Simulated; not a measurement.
# InSe (P6₃/mmc, No. 194; cell taken from a computed entry): properties by level of theory

Reference values: band gap 1.17 eV (measured, temperature not stated, no zero-point or thermal correction; as tabulated in Kim et al. (2020), doi:10.1038/s41597-020-00723-8).

| level (code) | band gap (eV) | enthalpy of formation (eV/atom) |
|---|---|---|
| LDA | 0.30 | … |
| PBE | … | -0.526 |
| PBEsol | … | -0.482 |
| r²SCAN | … | -0.681 |

Question: Some entries are withheld; supply them.

Answer: 
- LDA, enthalpy of formation (eV/atom): -0.475
- PBE, band gap (eV): 0.53
- PBEsol, band gap (eV): 0.43
- r²SCAN, band gap (eV): 0.97

Computed values are for a static lattice. Levels without +SOC have no spin–orbit coupling; where heavier elements are present it shifts gaps, mostly down, and can invert bands.  LDA, PBE, PBEsol, r²SCAN: the cell comes from a level without a dispersion term, which matters for the spacing of layers, chains or molecules. Band gaps are all at the PBEsol cell; enthalpies of formation are at each level's own relaxed cell. Cutoffs differ between the levels. The program's density-functional and Hartree–Fock values are scalar-relativistic unless marked +SOC, with PAW data made under PBE.

Caveats: LDA has no dispersion term either, though it tends to give short spacings of layers, chains or molecules (LDA); the cell comes from a level without a dispersion term, which matters for the spacing of layers, chains or molecules (PBE, PBEsol, r²SCAN); the relaxation could not lower the start's symmetry, so the cell can be a saddle point above a distorted one (LDA, PBE, PBEsol, r²SCAN). The program's density-functional and Hartree–Fock values are scalar-relativistic unless marked +SOC, with PAW data made under PBE.

Unless a cell is named, each level is at its own relaxed cell.
